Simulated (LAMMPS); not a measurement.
Symmetric tilt boundaries about [111] in Ni (fcc) at 0 K, each the lowest of many starting structures.

Computed with classical force field (static), pair style eam, the elements' _u3.eam files (universal-3 set of Foiles, Baskes and Daw); code LAMMPS.

```
rotation (°)      energy   Σ  excess volume       plane
------------  ----------  --  -------------  ----------
13.2          0.905 J/m²  57         0.22 Å      (7-81)
17.9           1.19 J/m²  31         0.29 Å   (7 4 -11)
21.8           1.15 J/m²  21         0.30 Å      (4-51)
27.8           1.32 J/m²  13         0.33 Å      (52-7)
32.2           1.32 J/m²  39         0.34 Å      (5-72)
38.2           1.29 J/m²   7         0.19 Å      (41-5)
46.8           1.26 J/m²  19         0.18 Å      (71-8)
50.6           1.28 J/m²  37         0.26 Å  (10 1 -11)
```
